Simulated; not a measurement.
A periodic model of amorphous Ta18Si7N25: The frame is taken from the quench, at a set temperature of 300 K (mean kinetic temperature of the stretch 345 K), run with the CHGNet potential and a short-range wall. N atoms were pushed apart under 1.9 Å during the dynamics, to hinder bonds among them. The volume is set by the preparation, not predicted. It is a model cell: composition and starting density were chosen by hand, and all elements were melted together. Formal charges leave 43 electrons over. Levels lie close to the Fermi energy in this frame, and no moments were tried. The stretch lasted under a few ps.

```xyz
50
Lattice="8.3096 0.0000 0.0000 0.0000 8.3096 0.0000 0.0000 0.0000 8.3096" Properties=species:S:1:pos:R:3 pbc="T T T"
Ta     0.0224     1.2798     0.8545
Ta     6.4795     1.5378     6.5406
Ta     0.7913     4.2147     0.3265
Ta     7.2647     0.2865     3.8227
Ta     1.3508     6.9613     0.4911
Ta     3.9170     4.9586     1.9806
Ta     1.0856     5.7567     3.7062
Ta     4.1407     6.5745     7.4077
Ta     4.6940     3.5049     4.5884
Ta     3.4679     3.6528     7.4254
Ta     1.9123     2.6901     2.4268
Ta     5.9138     3.2993     0.5621
Ta     6.9547     4.6103     6.5614
Ta     7.0154     5.6166     1.8820
Ta     1.4539     0.5200     5.4149
Ta     1.5194     3.3781     5.3965
Ta     5.8798     8.1621     1.1291
Ta     7.4998     3.1113     3.4192
Si     3.1279     0.7681     7.7604
Si     2.5416     0.0338     2.6128
Si     4.7720     2.0728     2.5660
Si     5.4310     6.1030     4.8861
Si     7.7972     7.1688     6.4468
Si     4.6283     8.2421     4.1286
Si     3.1588     5.3948     5.3707
N      2.0649     0.8164     0.9470
N      0.9788     0.8917     3.1104
N      4.8924     0.4505     7.6658
N      8.0148     1.6972     5.0982
N      5.2904     3.2296     6.7193
N      2.9761     8.0941     4.2979
N      0.1977     7.2406     4.8780
N      8.1628     4.5148     4.9891
N      0.5189     4.3586     2.3490
N      2.7489     5.3295     0.1267
N      3.8747     2.8416     1.2620
N      6.5075     1.6158     2.0608
N      5.1936     6.1631     0.9311
N      0.1963     5.9245     7.4377
N      8.0853     0.2968     7.3398
N      4.2669     0.3657     2.4543
N      2.7338     4.2431     3.8596
N      6.1017     6.6205     6.5248
N      2.4549     6.6378     2.2528
N      7.7945     2.9465     7.7231
N      5.6723     4.1067     2.7092
N      5.2567     1.3555     4.8505
N      2.3779     7.6128     6.9564
N      7.8323     7.5163     1.6654
N      2.5530     1.9157     6.6675
```

Calculation: PBE, scalar-relativistic without spin-orbit coupling (plane waves to 420 eV, PAW). Sampling: one k-point at (1/4, 1/4, 1/4); Fermi-Dirac width 0.1 eV; no spin polarisation, though the count of electrons is odd. One k-point is coarse where levels lie close to the Fermi energy, as here: forces can move by some tenths of an eV/Å on a denser mesh.

Question: What static pressure (without the ions' kinetic part) does the frame have on this sampling and cutoff?

Answer: 5.34 GPa

Question: Give the DFT forces beside those of the CHGNet potential, and the mean absolute difference of the components.

Answer: 
| atom | Fx | Fy | Fz | Fx CHGNet | Fy CHGNet | Fz CHGNet |
|---|---|---|---|---|---|---|
| Ta1 | -1.81 | 0.62 | 0.70 | -0.39 | 0.05 | 0.21 |
| Ta2 | 0.94 | 0.13 | -0.42 | 0.12 | 0.19 | 0.15 |
| Ta3 | -1.48 | 0.58 | -0.68 | -0.15 | 0.04 | -0.54 |
| Ta4 | 1.64 | -1.14 | -1.07 | 0.25 | -0.26 | -0.77 |
| Ta5 | -0.15 | 0.63 | -1.62 | 0.32 | 0.31 | -0.68 |
| Ta6 | -0.65 | 1.15 | -0.63 | -0.91 | 0.30 | -0.55 |
| Ta7 | 0.85 | 0.57 | 0.79 | 0.54 | 0.27 | 0.59 |
| Ta8 | 0.76 | 0.43 | 1.06 | -0.02 | -0.02 | -0.02 |
| Ta9 | 0.89 | -0.67 | 0.35 | 0.29 | -0.13 | 0.38 |
| Ta10 | -1.34 | 1.04 | 1.57 | -0.60 | 0.27 | 0.25 |
| Ta11 | 1.72 | 0.10 | 0.29 | 0.37 | 0.31 | 0.29 |
| Ta12 | 1.38 | -0.39 | 0.70 | 0.64 | -0.17 | 0.30 |
| Ta13 | 0.01 | -0.51 | -0.50 | 0.31 | -0.01 | -0.17 |
| Ta14 | -0.09 | -0.43 | -0.14 | 0.17 | -0.20 | 0.05 |
| Ta15 | 1.88 | 0.54 | -0.59 | 0.74 | 0.15 | -0.14 |
| Ta16 | -0.41 | -1.39 | 0.25 | -0.12 | -0.68 | 0.05 |
| Ta17 | -0.98 | -0.60 | -1.13 | -0.42 | -0.25 | -0.36 |
| Ta18 | 0.21 | 0.48 | 1.14 | 0.15 | 0.24 | 0.40 |
| Si19 | -0.17 | -0.99 | 0.43 | -0.09 | -0.85 | -0.04 |
| Si20 | -0.80 | -0.38 | -0.11 | -0.63 | -0.22 | 0.00 |
| Si21 | -0.73 | -0.35 | 0.13 | -0.06 | -0.19 | -0.17 |
| Si22 | -0.14 | 0.93 | -0.89 | -0.56 | 0.30 | 0.01 |
| Si23 | -0.87 | -0.14 | 1.16 | -0.06 | -0.22 | 0.39 |
| Si24 | 0.39 | -0.89 | 1.03 | 0.54 | -0.63 | 0.33 |
| Si25 | -0.83 | 0.20 | 0.67 | -0.02 | -0.34 | -0.13 |
| N26 | 1.77 | -1.22 | -0.65 | 0.58 | -0.49 | -0.13 |
| N27 | -0.05 | 0.32 | -0.40 | 0.19 | 0.35 | -0.19 |
| N28 | -1.35 | -0.71 | 0.41 | -0.54 | -0.18 | 0.37 |
| N29 | -0.30 | 1.99 | 0.16 | 0.02 | 1.03 | -0.09 |
| N30 | 0.76 | 0.19 | 0.29 | 0.41 | 0.32 | 0.20 |
| N31 | -2.87 | 0.58 | 2.06 | -1.50 | 0.22 | 1.61 |
| N32 | -0.34 | -0.02 | 0.35 | -0.23 | -0.16 | -0.06 |
| N33 | 0.49 | -0.31 | -0.64 | 0.11 | -0.32 | -0.46 |
| N34 | -0.90 | 0.01 | 0.13 | -0.56 | -0.18 | -0.20 |
| N35 | -0.70 | -0.84 | -0.12 | -0.13 | -0.61 | 0.24 |
| N36 | -0.76 | 0.69 | -0.75 | -0.27 | 0.51 | -0.13 |
| N37 | 0.03 | 1.26 | 0.48 | 0.27 | 0.46 | 0.24 |
| N38 | 0.86 | 1.60 | 0.04 | 0.28 | 0.32 | 0.24 |
| N39 | -0.53 | -1.40 | -0.01 | -0.48 | -0.37 | 0.06 |
| N40 | 0.51 | -0.63 | -0.74 | -0.01 | -0.17 | -0.23 |
| N41 | 1.96 | 0.61 | -1.38 | 0.93 | 0.34 | -1.20 |
| N42 | 0.41 | -0.49 | -1.21 | 0.30 | -0.19 | -0.76 |
| N43 | 0.65 | -1.47 | -0.58 | 0.45 | -0.36 | -0.20 |
| N44 | -1.35 | -0.45 | 0.39 | -0.48 | -0.37 | -0.13 |
| N45 | -0.24 | -1.02 | -0.02 | -0.57 | -0.38 | 0.16 |
| N46 | 0.96 | 0.24 | 0.22 | 0.81 | 0.13 | 0.36 |
| N47 | 1.18 | -0.43 | -0.19 | 0.75 | 0.22 | 0.11 |
| N48 | 0.50 | 0.49 | 1.72 | 0.22 | 0.59 | 0.86 |
| N49 | 0.12 | 0.45 | -0.54 | -0.43 | 0.24 | -0.03 |
| N50 | -1.02 | 1.09 | -1.49 | -0.54 | 0.81 | -0.50 |
(forces in eV/Å)
Mean absolute difference 0.467 eV/Å against an r.m.s. DFT component of 0.89 eV/Å.
